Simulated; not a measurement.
**Ir: response to strain**

Consider Ir in the fcc (Cu type) structure (space group Fm-3m, No. 225; a = 3.871 Å; relaxed with 0.1 eV smearing). Axes: x, y, z lie along the cube axes.

Strains are applied to the cell and any free atomic positions relax; under biaxial strain the out-of-plane vector relaxes too.

Computed with DFT with PBE, PAW potentials and a 420 eV plane-wave cutoff, scalar-relativistic without spin-orbit coupling, earlier PAW set.

Notes on the quantities. energy relative to the base: free energy F; pressure: mean of the normal stresses, compression positive.

```csv
case,energy relative to the base,pressure,volume per atom
base,0 meV/atom,0.0 GPa,14.50 Å³
"biaxial strain −3.74 %, plane normal [001], relaxed out of plane",+90 meV/atom,19.0 GPa,13.86 Å³
"biaxial strain −0.74 %, plane normal [001], relaxed out of plane",+3.2 meV/atom,3.2 GPa,14.37 Å³
"biaxial strain −3.50 %, plane normal [110], relaxed out of plane",+89 meV/atom,(withheld),13.86 Å³
isotropic strain +3.37 %,+140 meV/atom,-26.6 GPa,16.02 Å³
uniaxial strain ε_xx = −4.46 %,+58 meV/atom,18.2 GPa,13.86 Å³
uniaxial strain ε_xx = −2.89 %,(withheld),11.2 GPa,14.09 Å³
uniaxial strain ε_xx = +5.96 %,+82 meV/atom,(withheld),15.37 Å³
uniaxial strain ε_zz = +3.14 %,+24 meV/atom,-9.7 GPa,14.96 Å³
uniaxial strain ε_zz = +3.58 %,+31 meV/atom,-10.9 GPa,15.02 Å³
```

Q: Fill in the withheld entries from the trend.

A: 
- biaxial strain −3.50 %, plane normal [110], relaxed out of plane, pressure: 19.4 GPa
- uniaxial strain ε_xx = −2.89 %, energy relative to the base: +23 meV/atom
- uniaxial strain ε_xx = +5.96 %, pressure: -16.6 GPa

Stability against distortions was not tested. All final runs are without spin polarisation.
